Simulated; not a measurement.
Band offsets of InP against AlAs

Offsets in eV, InP less AlAs, by the potential line-up in superlattices of n layers of AlAs and m of InP; lattices are PBE's; HSE06 edges stand on the PBE line-up; where a layer carries a field, the mean of both interfaces. Materials are held in the type named, stable or not. Left is AlAs: left-anion (001) layers have In–As bonds at both interfaces, left-cation ones Al–P bonds at both, and plain ones one interface of each kind.

Levels used, each named beside its values: PBE (plane waves to 420 eV, PAW); HSE06 (plane waves to 420 eV, PAW). Geometries and values that name no level are of the first. Scalar-relativistic, without spin–orbit coupling; PBE gaps are too small against experiment. HSE06 ran on meshes of its own (5×5×4, 5×5×3, 5×4×5, 6×6×2); its edges and gaps are taken over the mesh and over extra points off it, mostly where PBE has its edges.

| type and plane | in-plane lattice | n/m | interfaces | ΔEv PBE | ΔEc PBE | ΔEv HSE06 | ΔEc HSE06 |
|---|---|---|---|---|---|---|---|
| (1) zinc blende (001) | AlAs | 6/6 | left-anion | +0.29 | -0.72 | +0.32 | -0.56 |
| (2) zinc blende (001) | AlAs | 6/6 | left-cation | +0.27 | -0.75 | +0.30 | -0.58 |
| (3) zinc blende (001) | AlAs | 6/6 | plain | +0.28 | -0.73 | +0.31 | -0.56 |
| (4) zinc blende (001) | Ge | 6/6 | left-anion | +0.23 | -0.72 | +0.26 | -0.55 |
| (5) zinc blende (001) | Ge | 6/6 | left-cation | +0.21 | -0.74 | +0.23 | -0.58 |
| (6) zinc blende (001) | InP | 6/6 | left-anion | -0.05 | -0.74 | -0.04 | -0.58 |
| (7) zinc blende (001) | InP | 6/6 | left-cation | -0.08 | -0.76 | -0.06 | -0.61 |
| (8) zinc blende (001) | InP | 6/6 | plain | -0.06 | -0.75 | -0.05 | -0.59 |
| (9) zinc blende (110) | AlAs | 7/7 | plain | +0.35 | -0.69 | +0.38 | -0.54 |
| (10) zinc blende (110) | Ge | 6/6 | plain | +0.26 | -0.74 | +0.28 | -0.59 |
| (11) zinc blende (110) | InP | 7/7 | plain | -0.11 | -0.65 | -0.09 | -0.68 |
| (12) zinc blende (111) | AlAs | 4/5 | plain | +0.39 | -0.63 | +0.42 | -0.47 |
| (13) zinc blende (111) | Ge | 4/5 | plain | +0.32 | -0.66 | +0.34 | -0.50 |
| (14) zinc blende (111) | InP | 4/5 | plain | 0.00 | -0.57 | +0.01 | -0.60 |
